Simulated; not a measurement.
Au: strain along the normal

Au (fcc, Fm-3m, 17.970 Å³/atom at rest) under an equal strain ε in the (111) plane with the normal axis free, as in a coherent film. PBE in a plane-wave DFT program (PAW, default set), 420 eV, 27×27×27 Γ-centred mesh, Fermi-Dirac smearing 0.10 eV; ions are relaxed within the symmetry of each cell.

Here s stands for strain and y for normal strain.

```
strain (%)  normal strain (%)
----------  -----------------
-1.25                    1.88
-0.83                    1.26
-0.42                    0.64
0.00                     0.00
0.42                    -0.63
0.83                    -1.23
1.25                    -1.82
2.50                        ?
```

The 7 complete rows are fitted with a straight line, y against s. Means: s 0, y 0.014. About the means, the sum of products is -7.2251 and the sum of squares of s is 4.8556; the slope is their ratio. Least squares gives y = 0.014 - 1.4880·s. Residuals (row less fit): 0.006, 0.011, 0.001, -0.014, -0.019, -0.009, 0.026; standard error 0.017 (degrees of freedom: 5). The slope, -1.49 ± 0.01, is the elastic response of the normal axis.

Task: Predict the withheld y at s = 2.50 from the fit, and compare with the calculation.

Result: y = 0.014 - 1.4880 × 2.50 = -3.706%. The calculation gives -3.42%, 0.286% above the prediction (5.4 % of the range of y with this row included). The row lies outside the fitted rows, so this is an extrapolation. From the scatter of the fitted rows alone, a prediction at this place has a standard error of 0.027%, so the miss is 10.6 times that.

One order more, fitted to all 13 runs of the series, follows each within 0.06, so the series is smooth. The miss is its departure from a straight line at larger strain, and a quadratic term alone doesn't account for all of it. In a metal these values are sensitive to mesh and smearing; energies are taken to zero smearing, stresses follow the free energy. Rows are the converged runs of the series near zero and its far end; series whose fitted rows scatter by over a few per cent of the range, as at a crossing or softening among them, aren't shown in this form. Most that stay on the fit to the last digits aren't either.
